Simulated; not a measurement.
System: antifluorite K₂O. Method: BLYP (PAW).

Run with plane-wave cutoff 520 eV, 10×10×10 k mesh, Fermi–Dirac smearing 0.01 eV, scalar-relativistic PAW data made under PBE.

Computed at the level's own relaxed cell.

```yaml
crystal:
  lattice:
    - [0.00000, 3.27683, 3.27683]
    - [3.27683, 0.00000, 3.27683]
    - [3.27683, 3.27683, 0.00000]
  atoms:
    - { symbol: K, position: [0.25000, 0.25000, 0.25000] }
    - { symbol: K, position: [0.75000, 0.75000, 0.75000] }
    - { symbol: O, position: [0.00000, 0.00000, 0.00000] }
```

### Question
List the 11 lowest band energies at Γ above −25 eV (eV, relative to the valence band maximum), grouping those that round alike.

### Answer
At Γ: -14.23, -13.47 (×3), -12.89 (×3), -0.40 (×3), 1.72.

The program is a first-principles code.
